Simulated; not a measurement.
Input:

```
CELL_PARAMETERS angstrom
      3.92760     0.00000     0.00000
      1.96380     3.40140     0.00000
      0.00000     0.00000    18.06197
ATOMIC_POSITIONS crystal
  I  0.66667 0.16667 0.41509
  Ni 0.33333 0.83333 0.50000
  I  0.00000 0.50000 0.58491
```

Spin-polarised, with starting moments of sign I+ Ni+ I+.

Calculations: DFT with r2SCAN+rVV10, PAW potentials and a 500 eV plane-wave cutoff, scalar-relativistic without spin-orbit coupling. Settings: 10×10×1 k-points, 0.05 eV Fermi–Dirac smearing. The cell is a slab with vacuum along z.

Question: What largest site moment does the calculation give?

Answer: 1.42 μB.

Question: What is the computed smallest direct gap?

Answer: 1.33 eV.

Question: What band gap does the calculation give?

Answer: 1.13 eV.

Other magnetic orders, which the real material may have, were not ruled out. Spin-orbit coupling, missing from the scalar runs, can matter with I. No phonon test of stability was made. A gap here joins edges of opposite spin (a spin-flip gap). The cell was made from NiI2 (space group R-3m, No. 166; ferromagnetic; layered, stacked along the Cartesian z axis) by this change: a free-standing slab of 1 layer (3 atoms, 3 a layer) is cut normal to the stacking axis, with 15 Å of vacuum and the in-plane cell relaxed.
